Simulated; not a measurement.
A structure of Ag(Ga,In)S2 alloy cell Ag2GaInS4 (chalcopyrite start) off equilibrium:

```xyz
16
Lattice="5.8493 0.0000 0.0000 0.0000 5.8489 0.0000 0.0000 0.0000 11.0522" Properties=species:S:1:pos:R:3 pbc="T T T"
Ag     0.0000     0.0000    -0.0877
Ag     2.9247     2.9244     5.6065
Ag     0.0000     2.9244     2.8508
Ag     2.9247     0.0000     8.2087
Ga     0.0000     0.0000     5.6263
In     2.9247     2.9244    -0.1071
In     2.9247     0.0000     2.8701
Ga     0.0000     2.9244     8.1890
S      1.2853     1.4622     6.9076
S      4.3467     4.3866     1.3815
S      4.4858     1.5794     9.4770
S      1.3635     4.5038     4.3383
S      1.5026     1.4622     1.3815
S      4.5640     4.3866     6.9076
S      4.4858     1.3450     4.3383
S      1.3635     4.2695     9.4770
```

These are PBE (plane waves to 420 eV, PAW) values and carry that method's errors. Scalar-relativistic, without spin–orbit coupling. Its k-point mesh 4×4×2, Fermi–Dirac width 0.01 eV.

Question: What forces act on the atoms (eV/Å, in the order given), and what is the pressure?

Answer: 
```
atom      Fx      Fy      Fz
----  ------  ------  ------
Ag1    0.000   0.000   0.001
Ag2    0.000   0.000   0.003
Ag3    0.000   0.000  -0.001
Ag4    0.000   0.000  -0.003
Ga5    0.000   0.000   0.106
In6    0.000   0.000   0.008
In7    0.000   0.000  -0.008
Ga8    0.000   0.000  -0.106
S9    -0.149   0.000   0.000
S10   -0.216   0.000   0.000
S11   -0.179   0.132   0.224
S12    0.179   0.132  -0.224
S13    0.216   0.000   0.000
S14    0.149   0.000   0.000
S15   -0.179  -0.132  -0.224
S16    0.179  -0.132   0.224
```

Pressure: -0.07 GPa.
